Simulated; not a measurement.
A computed series for BeS: response to strain

The parent structure is BeS in the zinc blende structure (space group F-43m, No. 216; a = 4.8686 Å). Axes: x, y, z lie along the cube axes.

Strains are applied to the cell and any free atomic positions relax; under biaxial strain the out-of-plane vector relaxes too.

Level of theory: r2SCAN, no spin-orbit coupling.

Candidates:
(a) biaxial strain +0.83 %, plane normal [111], relaxed out of plane
(b) biaxial strain +2.50 %, plane normal [111], relaxed out of plane
(c) biaxial strain +1.25 %, plane normal [111], relaxed out of plane
(d) biaxial strain +1.67 %, plane normal [111], relaxed out of plane

Q: Order them by out-of-plane strain, highest first.

A: (a) biaxial strain +0.83 %, plane normal [111], relaxed out of plane (-0.30 %), (c) biaxial strain +1.25 %, plane normal [111], relaxed out of plane (-0.45 %), (d) biaxial strain +1.67 %, plane normal [111], relaxed out of plane (-0.60 %), (b) biaxial strain +2.50 %, plane normal [111], relaxed out of plane (-0.89 %)

Stability against distortions was not tested.
